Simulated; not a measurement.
Base system: PbSe in the rock salt structure (space group Fm-3m, No. 225; a = 6.2178 Å). Axes: x, y, z lie along the cube axes.

All numbers come from an electronic-structure code, PBE, PAW, cutoff 420 eV, no SOC.

One thing is altered: uniaxial strain ε_zz = +1.00 %, all other strain components held at zero; the atoms relax in the strained cell.

Task: Predict the stress tensor and what it implies for the stiffness.

Result: Stress of the strained cell less that of the base (GPa, compression positive):
```
  -0.12    0.00    0.00
   0.00   -0.12    0.00
   0.00    0.00   -1.08
```

Then −Δσ_ii/ε with ε = 0.0100 gives relaxed-ion elastic constants: C33 ≈ 108 GPa.

Stability against distortions was not tested.
